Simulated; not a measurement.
```
CELL_PARAMETERS angstrom
     -0.00002     0.00019     7.02197
      7.11063     0.00006    -0.00003
      0.00008    10.00146     0.00028
ATOMIC_POSITIONS crystal
  Ba 0.00959 0.04743 0.25024
  Ba 0.99041 0.95257 0.74976
  Ba 0.50972 0.45284 0.74970
  Ba 0.49028 0.54716 0.25030
  Zr 0.50000 0.00000 0.00000
  Hf 0.00000 0.50000 0.00000
  Hf 0.00000 0.50000 0.50000
  Hf 0.50000 0.00000 0.50000
  S  0.56281 0.99486 0.25098
  S  0.43719 0.00514 0.74902
  S  0.06316 0.50546 0.74980
  S  0.93684 0.49454 0.25020
  S  0.78998 0.21205 0.96728
  S  0.21002 0.78795 0.03272
  S  0.28814 0.28985 0.03263
  S  0.71186 0.71015 0.96737
  S  0.71230 0.71236 0.53289
  S  0.28770 0.28764 0.46711
  S  0.21221 0.78757 0.46700
  S  0.78779 0.21243 0.53300
```

Levels used, each named beside its values: PBE (plane waves to 420 eV, PAW); PBE with spin-orbit coupling (plane waves to 420 eV, PAW); HSE06 (plane waves to 420 eV, PAW). Geometries and values that name no level are of the first. Values not marked SOC have no spin–orbit coupling; PBE gaps are too small against experiment. Its k-point mesh 3×3×2, Fermi–Dirac width 0.01 eV. HSE06 ran on meshes of its own (2×2×2); its edges and gap are taken over that mesh alone, and both edges lie at Γ.

Problem. Give the composition and order of this alloy cell, and its volume, bond lengths and gap.

Solution. A 20-atom cell of Ba(Zr,Hf)S3 started in the GdFeO3-type perovskite structure, site fractions Zr 0.250, Hf 0.750, short-range order -0.33 in the first shell of the mixed sites (0 is random, a negative value favours unlike neighbours), space group P-1 at the end.
* **volume per atom**: 24.97 Å³
* **Ba–S bonds**: 3.334 Å on average, from 3.158 to 3.903 (34; the cutoff falls among nearly equal distances, so the count and average depend on it)
* **Ba–Hf neighbour distances (not bonds)**: 4.337 Å on average, from 4.074 to 4.628 (24)
* **Hf–S bonds**: 2.542 Å on average, from 2.530 to 2.552 (18)
* **Ba–Zr neighbour distances (not bonds)**: 4.339 Å on average, from 4.079 to 4.627 (8)
* **PBE gap over the mesh and listed points off it**: 1.20 eV
* **HSE06 gap (2×2×2 mesh)**: 2.01 eV
* **PBE+SOC gap over the mesh and listed points off it**: 1.12 eV
